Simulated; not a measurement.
## A computed series for SiC: response to strain

Start from SiC (space group P6_3mc, No. 186; a = 3.094 Å, c = 10.129 Å). Axes: x lies along a and z along c of the hexagonal cell.

Strains are applied to the cell and any free atomic positions relax.

Levels (PAW): PBE (420 eV, no SOC); r2SCAN (500 eV, no spin-orbit coupling); HSE06 (420 eV, spin-orbit coupling left out); PBE+SOC (420 eV, spin-orbit coupling included).

Band gaps by level, all at the geometries relaxed with PBE:

| case | PBE | r2SCAN | HSE06 | PBE+SOC |
|---|---|---|---|---|
| base | 2.22 eV | 2.59 eV | 3.13 eV | 2.22 eV |
| isotropic strain −1.75 % | 2.23 eV | 2.61 eV | 3.16 eV | 2.23 eV |
| isotropic strain +0.29 % | 2.22 eV | 2.59 eV | 3.13 eV | 2.22 eV |
| tensor shear ε_yz = −0.20 % | 2.22 eV | 2.59 eV | 3.13 eV | 2.22 eV |

Single points use the geometry relaxed with PBE. The hybrid gap comes from the SCF mesh plus the semilocal run's edge points and a few special points and is an upper bound. Differences between runs with and without spin-orbit coupling are approximate. Stability against distortions was not tested.
